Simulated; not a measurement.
Here is the system:

```yaml
crystal:
  lattice:
    - [0.00000, 2.72489, 2.76494]
    - [2.72489, 0.00000, 2.76494]
    - [2.72489, 2.72489, 0.00000]
  atoms:
    - { symbol: Se, position: [0.00000, 0.00000, 0.00000] }
    - { symbol: Mg, position: [0.50000, 0.50000, 0.50000] }
```

No spin polarisation.

Method: PBEsol/PAW, without spin-orbit coupling. Γ-centred 10×10×10 mesh, Fermi–Dirac width 0.05 eV.

Question: What band gap does the calculation give?

Answer: 1.69 eV.

Question: Estimate the gap character.

Answer: Indirect, Γ → X.

Question: Estimate the hole mass.

Answer: 0.15 mₑ along z, 0.80 mₑ across (at Γ).

The cells carry an imposed strain or load. Effective masses come from finite differences of ±0.01 Å⁻¹. Stability against distortions was not tested. The cell was made from MgSe in the rock salt structure (space group Fm-3m, No. 225) by this change: uniaxial strain ε_zz = +1.47 %.
